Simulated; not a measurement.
Consider CaFe2As2 (space group I4/mmm, No. 139; non-magnetic; a cell from a computed database, its experimental status unchecked).

```yaml
crystal:
  lattice:
    - [-1.96495, 1.96495, 5.09542]
    - [1.96495, -1.96495, 5.09542]
    - [1.96495, 1.96495, -5.09542]
  atoms:
    - { symbol: Ca, position: [0.50000, 0.50000, 0.00000] }
    - { symbol: Fe, position: [0.75000, 0.25000, 0.50000] }
    - { symbol: Fe, position: [0.25000, 0.75000, 0.50000] }
    - { symbol: As, position: [0.86325, 0.86325, 0.00000] }
    - { symbol: As, position: [0.13675, 0.13675, 0.00000] }
```

Calculations: PBEsol, no spin-orbit coupling.

One change was made to it. Results:

The c/a ratio shrinks by 0.006 to 2.587; the shortest interatomic distance decreases by 0.0047 bohr (4.306 bohr → 4.302 bohr); the density goes up by 0.044 g/cm³ to 6.41 g/cm³.

Task: Which of these changes matches the shifts?
A) pressure 5 GPa
B) pressure 3 GPa
C) pressure 0.7 GPa
D) pressure −2 GPa

Result: C, pressure 0.7 GPa. For comparison, the c/a ratio in the other runs: pressure 3 GPa gives 2.569; pressure −2 GPa gives 2.616; pressure 5 GPa gives 2.558.

Load acts through the strain it causes; cell and atoms are relaxed under it. Whether these cells are dynamically stable was not tested. Competing high-pressure phases were not computed. The base was started with parallel Fe moments, which were not kept; the stripe antiferromagnetic order that CaFe2As2 shows at low temperature and ambient pressure was not tried. The cells here correspond to the non-magnetic collapsed tetragonal phase, which in experiment appears under pressure, so the zero-pressure cell is not the ambient one. The base started in Fmmm and relaxed to I4/mmm at this level. All final runs are without spin polarisation.
